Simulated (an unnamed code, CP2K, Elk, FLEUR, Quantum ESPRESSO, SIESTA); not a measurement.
**WS₂ (P1, 6 atoms in the cell) computed with different codes at matched settings**

Self-consistent single point, at a second geometry (atoms moved at random). First geometry:

```
CELL_PARAMETERS angstrom
      1.57500    -2.72798     0.00000
      1.57500     2.72798     0.00000
      0.00000     0.00000    12.32000
ATOMIC_POSITIONS crystal
  W  0.33333 0.66667 0.25000
  W  0.66667 0.33333 0.75000
  S  0.33333 0.66667 0.87800
  S  0.66667 0.33333 0.37800
  S  0.66667 0.33333 0.12200
  S  0.33333 0.66667 0.62200
```

Second geometry:
```yaml
crystal:
  lattice:
    - [1.57500, -2.72798, 0.00000]
    - [1.57500, 2.72798, 0.00000]
    - [0.00000, 0.00000, 12.32000]
  atoms:
    - { symbol: W, position: [0.33958, 0.66534, 0.25132] }
    - { symbol: W, position: [0.69920, 0.34308, 0.75518] }
    - { symbol: S, position: [0.33056, 0.65893, 0.87830] }
    - { symbol: S, position: [0.66508, 0.32461, 0.37469] }
    - { symbol: S, position: [0.64428, 0.34044, 0.12118] }
    - { symbol: S, position: [0.32130, 0.66759, 0.61933] }
```

Shared settings, as the unnamed code writes them: kpoints.mp_grid.grid = 7 7 2; scf.occupations.method = fermi_dirac; scf.occupations.width = 0.0015 Ry. Potentials and cutoffs stand in the table.

| code | model | ΔF from the first geometry (meV/atom) | pressure (GPa) | largest force (eV/Å) | gap on the mesh (eV) | cutoff |
|---|---|---|---|---|---|---|
| FLEUR | PBE, all-electron FLAPW (FLEUR), scalar-relativistic valence | 55.1 | – | 3.369 | 0.937 | Kmax 3.9 1/bohr |
| unnamed code | PBE, default PAW files | 54.4 | 4.98 | 3.324 | 0.935 | default |
| SIESTA | GGA PBE, numerical atomic orbitals DZP, PseudoDojo PBE standard norm-conserving potentials (rewritten from UPF to PSML) | 54.1 | 5.94 | 3.342 | 0.993 | grid 350 Ry |
| CP2K | PBE, GPW, DZVP-MOLOPT-SR-GTH basis, GTH-PBE potentials (GTH_POTENTIALS) | 54.8 | 3.90 | 3.342 | 0.961 | grid 500 Ry |
| Quantum ESPRESSO | PBE, SSSP 1.1.2 efficiency (PBE) pseudopotentials | 54.7 | 4.13 | 3.345 | 0.939 | 40 Ry |
| Elk | PBE, all-electron FP-LAPW, Elk's shipped species files, default APW+lo basis | 55.9 | – | – | 0.938 | rgkmax 7 |

Size of the force on each atom (eV/Å): Sizes of forces hide their directions.

| code | W1 | W2 | S3 | S4 | S5 | S6 |
|---|---|---|---|---|---|---|
| FLEUR | 1.783 | 3.369 | 1.696 | 1.164 | 1.121 | 1.665 |
| unnamed code | 1.764 | 3.324 | 1.643 | 1.123 | 1.114 | 1.673 |
| SIESTA | 1.778 | 3.342 | 1.907 | 1.463 | 1.098 | 1.444 |
| CP2K | 1.774 | 3.342 | 1.581 | 1.034 | 1.143 | 1.767 |
| Quantum ESPRESSO | 1.776 | 3.345 | 1.678 | 1.163 | 1.114 | 1.658 |

A dash marks a value that a program does not give, or that is left out as unsure.

Gaps are read on the mesh.

On the unnamed code's run: spin-orbit coupling is off.

The spread over the programs that give each value: ΔF from the first geometry within 1.8 meV/atom; pressure within 2.04 GPa; largest force within 0.045 eV/Å; gap on the mesh within 0.058 eV.

SIESTA and CP2K use small atom-centred bases, whose incompleteness enters pressures, forces and empty levels differently from a plane-wave cutoff. FLEUR and Elk treat all electrons, but the usual bases taken here (sphere radii, linearisation, local orbitals, empty states) were not tested for convergence, so the values are no reference for the others. The unnamed code's pressure is given at a fixed set of plane waves, as the other plane-wave codes print theirs. In the pressure, SIESTA (by 1.38) lies more than 1 GPa from the median of the plane-wave programs. In the force vectors, SIESTA (by 0.334) and CP2K (by 0.132) lie more than 0.08 eV/Å from the median of the plane-wave programs.

The starting cell has typed, rounded lattice constants, without a prior relaxation at this level. For this run, on top of that: atoms moved at random.

Keys are those of the unnamed code.
